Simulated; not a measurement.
Consider ZrS2 in the CdI2 type structure (space group P-3m1, No. 164; layered, stacked along the Cartesian z axis).

```
ZrS2
1.0
    3.63510     0.00000     0.00000
   -1.81755     3.14809     0.00000
    0.00000     0.00000     5.71982
Zr S
1 2
Direct
  0.00000   0.00000   0.00000
  0.33333   0.66667   0.25534
  0.66667   0.33333   0.74466
```

Cartesian axes are those of the cell as printed.

The values are results of PBE-D3(BJ)/PAW, without spin-orbit coupling, earlier PAW set, not measurements.

Modification: uniaxial strain ε_zz = +1.98 %, all other strain components held at zero, atoms relaxed at fixed cell.

Q: Predict the stress tensor and what it implies for the stiffness.

A: Stress of the strained cell less that of the base (GPa, compression positive):
```
  -0.14    0.00    0.00
   0.00   -0.14    0.00
   0.00    0.00   -0.77
```

Then −Δσ_ii/ε with ε = 0.0198 gives secant stiffness values (nonlinear terms included at this strain): C33 ≈ 39 GPa.

No phonon test of stability was made.
